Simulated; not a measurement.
Consider interstitial H in wurtzite AlN with all lengths changed by -1 %, charge state +1. Method: PBE, PAW (plane waves to 420 eV).

Settings: 72 host sites, the strained lattice (strain from the relaxed PBE one, atoms relaxed), a 2×2×2 k-point mesh shifted by half a step along c, smearing 0.01 eV, spin-restricted, no image-charge correction. No zero-point or tunnelling terms. The charge state is imposed; whether it is stable for some Fermi level was not computed. Sites that were not tried may lie lower. The start lies 0.038 eV above the lowest site run (PBE).

The step: H moves alone to another site; the atom moves 1.18 Å along (-0.38, 0.00, 0.00) of the unit cell; the moving atom starts with neighbours 2 Al at 1.98, Al at 2.04; N at 1.04 Å and ends with 2 Al at 1.98, Al at 2.04; N at 1.04 Å.

**Question.** What is the computed migration barrier of this step (PBE, PAW)?

**Answer.** 0.67 eV, the same both ways. At the saddle the moving atom has neighbours Al at 1.72; 2 N at 1.41 Å. The saddle point's order was not checked, and it lies on a symmetry element of the cell, where a band can be held.
